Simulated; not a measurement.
The parent structure is TiB₂ (space group P6/mmm, No. 191; a = 3.017 Å, c = 3.185 Å). Axes: x lies along a and z along c of the hexagonal cell.

The values are results of plane-wave PAW DFT at the PBEsol level (unnamed code 420 eV), no SOC, not measurements.

Perturbation: the cell is scaled by 1.0200 in all directions; the atoms relax in the strained cell.

Predict the stress tensor and what it implies for the stiffness.

Stress of the strained cell less that of the base (GPa, compression positive):
```
  -15.2     0.0     0.0
    0.0   -15.2     0.0
    0.0     0.0   -12.2
```

Then B = −ΔP/(ΔV/V₀) with ΔV/V₀ = 0.0612 gives secant stiffness values (nonlinear terms included at this strain): B (at held cell shape, above the free-shape value) ≈ 232 GPa.

As a check, the harmonic strain energy −½ V₀ Δσ:ε is 22 meV/atom; the computed energy rise is 24 meV/atom.

A case with no gap was solved on a k-mesh chosen for an insulator, which is coarse for it. Stability against distortions was not tested. The final runs are not spin-polarised.
